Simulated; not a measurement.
# 6 layers of silicene, started at parallel, shifted by (2/3,1/3) (facing atoms over hollows or bridges; silicene a predicted or substrate-bound sheet, here free)

Level of theory: PBE+D3(BJ) (plane waves to 420 eV, PAW). Scalar-relativistic, without spin–orbit coupling. Its k-point mesh 12×12×1, Fermi–Dirac width 0.05 eV. A dipole correction is on. The atoms were relaxed in a fixed cell. Symmetry kept the sheets from sliding sideways, so this stacking need not be a minimum.

- gap between facing atomic planes: 2.41, 2.25, 2.20, 2.25, 2.41 Å
- step of the vacuum level across the stack (top less bottom): 0.00 eV
- bonding between the layers: chemical, by the spacing and the binding; the sheets are no longer the free ones
- work functions of the lower and upper faces: 4.51 and 4.51 eV

```xyz
12
Lattice="3.8471 0.0000 0.0000 -1.9235 3.3317 0.0000 0.0000 0.0000 37.3900" Properties=species:S:1:pos:R:3 pbc="T T T"
Si     0.0000     2.2211    10.6629
Si     1.9235     1.1106    11.2846
Si     0.0000     0.0000    13.6991
Si     0.0000     2.2211    14.4986
Si     1.9235     1.1106    16.7535
Si     3.8471     0.0000    17.5962
Si     0.0000     2.2211    19.7939
Si     1.9235     1.1106    20.6366
Si     1.9235     3.3317    22.8914
Si     0.0000     2.2211    23.6909
Si     1.9235     1.1106    26.1053
Si     1.9235     3.3317    26.7270
```
